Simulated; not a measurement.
# Amorphous IGZO (In₆Ga₆Zn₁₄O₃₂)

The cell was made by melting and quenching with the CHGNet potential and then relaxed with DFT. O atoms were pushed apart under 1.9 Å during the dynamics, to hinder bonds among them. The hot cell started wider than the set density and was brought back towards it in steps. It is the lowest in DFT energy of 2 quenches. It is a model cell: composition and starting density were chosen by hand, and all elements were melted together. No dispersion term was used. It was annealed in between by ab initio MD, 81 steps of 2.0 fs from 1265 K.

Methods: PBE, scalar-relativistic without spin-orbit coupling; r2SCAN, scalar-relativistic without spin-orbit coupling; HSE06, scalar-relativistic without spin-orbit coupling. Geometry, pressure, stress and energy are those of the PBE run. Its sampling: a 2×2×2 Γ-centred mesh; Fermi-Dirac width 0.02 eV; no spin polarisation. Other functionals are single points at the zone centre (r2SCAN at 500 eV; exact exchange cut at the cell's faces), free to take moments where seeds were set. At PBE the levels at the filled edge of the gap are localised (band-tail or defect states).

The number of atoms in the cell is 58. The density (volume relaxed, without dispersion) is 5.59 g/cm^3 and the volume per atom comes out as 12.98 Å³. The pressure on a 2×2×2 Γ-centred mesh is 0.08 GPa and the largest force and stress component on that mesh (the relaxation ran on the zone centre alone) is 0.08 eV/Å and 2.9 GPa. The energy relative to wurtzite ZnO + spinel ZnGa2O4 + bixbyite In2O3 (lowest mix at this level among the phases computed, not always the ambient ones) is 0.168 eV/atom and the level gap on a 2×2×2 Γ-centred mesh (PBE) is 0.64 eV. The level gap at the zone centre (PBE) comes out as 0.63 eV and the level gap at the zone centre (r2SCAN) is 1.06 eV. The level gap at the zone centre (HSE06) comes out as 2.20 eV.

Neighbours within In-In 3.12 Å, In-Ga 2.90 Å, In-Zn 2.90 Å, In-O 2.74 Å, Ga-Ga 2.68 Å, Ga-Zn 2.68 Å, Ga-O 2.30 Å, Zn-Zn 2.68 Å, Zn-O 2.60 Å, O-O 1.58 Å count as bonded. Two cations that share two anions don't count as bonded, nor two that share one unless they lie closer than In-In 3.04 Å, In-Ga 2.82 Å, In-Zn 2.82 Å, Ga-Ga 2.61 Å, Ga-Zn 2.61 Å, Zn-Zn 2.61 Å.

```yaml
Mean coordination of In by anions: 5.50 (3 with 5, 3 with 6)
Mean coordination of Ga by anions: 4.33 (4 with 4, 2 with 5)
Mean coordination of Zn by anions: 4.36 (1 with 3, 7 with 4, 6 with 5)
Mean coordination of O: 3.75 (9 with 3, 22 with 4, 1 with 5)
Mean Zn-O bond: 2.067 Å (spread 0.133 Å, 61 counted)
Mean In-O bond: 2.206 Å (spread 0.118 Å, 33 counted)
```

Its density started from a set value of 5.80 g/cm³. The simulated quench (nominally 170 K/ps over its main leg) is rapid and tends to freeze in more defects than a deposited or slowly cooled glass has. A cell of this size samples the disorder only roughly. The volume was free in the relaxation, at fixed shape. Stress components on the final sampling reach 2.9 GPa.
